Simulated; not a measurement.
**fcc Al (0 0 1) on hexagonal La2O3 (0 0 1), 1 O added to 3 surface sites at each interface (film strained to the substrate, started from cuts of the bulks and a machine-learned relaxation)**

A periodic stack without vacuum, fcc Al (0 0 1) on hexagonal La2O3 (0 0 1), 1 O added to 3 surface sites at each interface (film strained to the substrate, started from cuts of the bulks and a machine-learned relaxation): substrate slab O21La12, film Al30O2, surface cells [[-1, 2], [-1, -1]] and [[1, 3], [-2, -1]], film strained by -2.5 and +1.3 %, outermost planes O/O and Al/Al as cut, which need not be the usual terminations and can put a slab off its formula.

The start was prepared with a machine-learned potential, and the result is one local minimum, with the in-plane cell held and forces under 0.04 eV/Å; the film can end far from its bulk form.

Level of theory: PBE (plane waves to 420 eV, PAW). Spin–orbit coupling is left out; the runs are not spin-polarised; PBE gaps are too small against experiment. Its k-point mesh 3×7×1, Fermi–Dirac width 0.05 eV.

The interface area is 40.3 Å² and the period is 28.03 Å. The gaps between the outermost planes at the two interfaces is 1.39 and 1.35 Å and the Al–La contacts across the interfaces within 1.22 times the sum of covalent radii is 14, mean 3.78 Å. The Al–O contacts across the interfaces within 1.22 times the sum of covalent radii is 6, mean 1.72 Å.

```xyz
65
Lattice="10.4180 -0.0060 -0.4079 -0.7467 3.8681 -0.0933 -0.9467 -1.5108 28.1508" Properties=species:S:1:pos:R:3 pbc="T T T"
O      2.4449     2.1305     0.8815
O      6.1921     0.7824     0.4558
O     -0.5254    -0.4850     0.8690
La     4.0093     0.4150     2.1496
La     6.9846     2.9920     1.8167
La     0.2626     1.7263     2.2567
La     1.8889     0.0995     5.3513
La     4.9069     2.6736     5.1277
La     8.5510     1.3676     5.0128
O      2.6828     2.2872     6.7654
O      6.4612     1.0066     6.5949
O     -0.3290    -0.2967     7.0012
O      4.1058     0.4976     4.5721
O      7.0806     3.0740     4.3125
O      0.3575     1.7961     4.6910
O      1.7840     0.0257     2.9298
O      4.8001     2.5914     2.6754
O      8.4689     1.2901     2.5387
La     4.2150     0.6148     8.2570
La     7.2589     3.1960     8.1080
La     0.4948     1.9095     8.4023
La     2.1223     0.3029    11.5117
La     5.0968     2.8600    11.2394
La     8.8364     1.5662    11.2883
O      2.9614     2.5904    12.9068
O      6.5252     1.1437    12.5540
O      0.1089    -0.1276    13.0623
O      4.2924     0.6931    10.6612
O      7.3533     3.2664    10.5787
O      0.6187     1.9981    10.8536
O      2.0111     0.2107     9.0366
O      5.0259     2.7928     8.8089
O      8.7314     1.4888     8.8108
Al     9.1903    -0.4152    17.5611
Al     2.5403     0.3378    17.0545
Al     6.6965     1.1532    17.6262
Al     0.3367     1.8841    17.7933
Al     4.2109     2.6873    17.3406
Al     0.3971    -0.1958    14.7633
Al     6.1049     1.0197    14.2203
Al     8.8158     1.4818    15.4769
Al     3.0979     3.3002    14.4751
Al     7.1994    -0.7799    15.8340
Al     9.2298    -0.2788    21.5614
Al     2.9322     0.5111    21.6022
Al     6.8619     1.2669    21.5478
Al     0.5272     2.0394    21.6931
Al     4.5724     2.8311    21.6661
Al     0.8133     0.0468    19.7796
Al     4.7579     0.8267    19.5284
Al     8.8211     1.5882    19.5121
Al     2.4357     2.3814    19.5203
Al     7.1689    -0.7234    19.6472
Al     9.0890    -1.8300    26.9012
Al     1.3637     0.2922    27.3759
Al     5.1806    -0.8133    26.8832
Al     0.5480     2.1080    25.3903
Al     3.1866     0.7468    25.5665
Al     0.9077     0.1366    23.6573
Al     5.4501     1.0864    23.9251
Al     8.5386     1.6359    23.6731
Al     2.6708     2.5557    23.5901
Al     7.4561    -0.4463    25.2355
O      2.1926    -0.0476    15.2396
O      0.4274    -1.2325    27.0351
```
